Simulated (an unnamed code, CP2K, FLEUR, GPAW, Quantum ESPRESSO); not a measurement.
**Code comparison for ZnGeP2 (I-42d, 8 atoms in the cell)**

Self-consistent single point.

```xyz
8
Lattice="-2.7027 2.7027 5.3283 2.7027 -2.7027 5.3283 2.7027 2.7027 -5.3283" Properties=species:S:1:pos:R:3 pbc="T T T"
Zn     0.0000     2.7027     2.6641
Zn     0.0000     0.0000     0.0000
Ge     2.7027     0.0000     2.6641
Ge     0.0000     0.0000     5.3283
P      1.3514    -1.3267     3.9962
P      1.3760     1.3514     1.3321
P      1.3514     4.0295    -1.3321
P      1.3267     1.3514     6.6604
```

All programs got the same cell, k-point mesh and kind of occupations (in the unnamed code's words: kpoints.mp_grid.grid = 5 5 5; scf.occupations.method = fermi_dirac; scf.occupations.width = 0.02 eV); potentials, basis and cutoffs are each program's usual ones.

| code | model | pressure (GPa) | largest force (eV/Å) | gap on the mesh (eV) | k-points | cutoff |
|---|---|---|---|---|---|---|
| GPAW | PBE, GPAW PAW datasets PBE (gpaw-data 1.0.1) | 4.88 | 0.210 | 1.216 | 18 | 850 eV |
| Quantum ESPRESSO | PBE, GBRV 1.5 ultrasoft (PBE) pseudopotentials | 4.25 | 0.151 | 1.215 | 18 | 50 Ry |
| CP2K | PBE, GPW, DZVP-MOLOPT-SR-GTH basis, GTH-PBE potentials (GTH_POTENTIALS) | 5.28 | 0.144 | 1.235 | 63 | grid 600 Ry |
| unnamed code | PBE, default PAW files | 4.41 | 0.165 | 1.211 | 18 | default |
| FLEUR | PBE, all-electron FLAPW (FLEUR), scalar-relativistic valence | – | 0.246 | 1.210 | 18 | Kmax 4.1 1/bohr |

A dash marks a value that a program does not give, or that is left out as unsure.

Gaps are read on the mesh.

The spread over the programs that give each value: pressure within 1.03 GPa; largest force within 0.102 eV/Å; gap on the mesh within 0.025 eV.

The starting cell comes from a database of computed structures (which also holds hypothetical and non-ambient phases and stackings), without a prior relaxation at this level. Its lattice was rescaled by a random factor within 2.5 % of one. On the unnamed code's run: In the base run, with a pressure of about 4 GPa the cell is away from its equilibrium volume at this level.

### Question
Why do the programs differ, and what cannot be compared?

### Answer
Differences of this kind can come from the potentials, where these differ, and from what each basis and cutoff leave unconverged. The valence holds different numbers of electrons (GPAW 52, Quantum ESPRESSO 88, CP2K 52, the unnamed code 72, FLEUR 72). The zero of total energies and Fermi levels follows the potentials and each program's conventions, so they are not compared here. CP2K uses small atom-centred bases, whose incompleteness enters pressures, forces and empty levels differently from a plane-wave cutoff. FLEUR treats all electrons, but the usual bases taken here (sphere radii, linearisation, local orbitals, empty states) were not tested for convergence, so the values are no reference for the others. The unnamed code's pressure is given at a fixed set of plane waves, as the other plane-wave codes print theirs; with its correction for the finite basis it is 4.46 GPa. The programs reduce the same mesh by symmetry to different extents, which changes the work and not the result.

Left out of this page: ABINIT (with a known weakness of the program); SIESTA (unsound by tests on forces, stress, charge or solver warnings).

Keys are those of the unnamed code.
